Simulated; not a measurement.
We consider rutile IrO2, described by r²SCAN+rVV10 (PAW).

Numerical settings: plane-wave cutoff 560 eV, 12×12×18 k mesh (along the axes of the cell as run), Fermi–Dirac smearing 0.05 eV, no spin polarisation, scalar-relativistic PAW data made under PBE.

Cell (relaxed at this level):

```
IrO2
1.0
    4.47238     0.00000     0.00000
    0.00000     4.47238     0.00000
    0.00000     0.00000     3.15941
Ir O
2 4
Direct
  0.00000   0.00000   0.00000
  0.50000   0.50000   0.50000
  0.30873   0.30873   0.00000
  0.80873   0.19127   0.50000
  0.19127   0.80873   0.50000
  0.69127   0.69127   0.00000
```

**Question.** Estimate the bulk modulus and pressure derivative B′ of the bulk modulus that the calculation returns.

**Answer.** 
bulk modulus: 299 GPa
pressure derivative B′ of the bulk modulus: 4.6

The run finds no gap.

Note: the bulk modulus comes from volumes at which shape and atoms were relaxed.

Spin–orbit coupling is not included.
